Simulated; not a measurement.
Take GaAs in the zinc blende structure (space group F-43m, No. 216; a = 5.667 Å) as the base.

Modification: a fraction x = 0.25 of the Ga sites is given to Al, ordered in a cell of 8 atoms (starting symmetry Cm) and fully relaxed.

The other end (x = 1) is AlAs in the zinc blende structure (space group F-43m, No. 216): 22.88 Å³/atom, gap 1.82 eV.

Levels (PAW): r2SCAN (500 eV, spin-orbit coupling left out); HSE06 (420 eV, scalar-relativistic without spin-orbit coupling).

The geometry is relaxed with r2SCAN.

* **r2SCAN band gap**: 1.22 eV

**Question.** Predict the band gap from HSE06.

**Answer.** The band gap increases by 0.38 eV, from 1.22 eV to 1.60 eV.

Single points use the geometry relaxed with r2SCAN. Each cell is one ordered arrangement of few atoms, which overstates ordering effects compared with a random alloy. Whether these cells are dynamically stable was not tested.
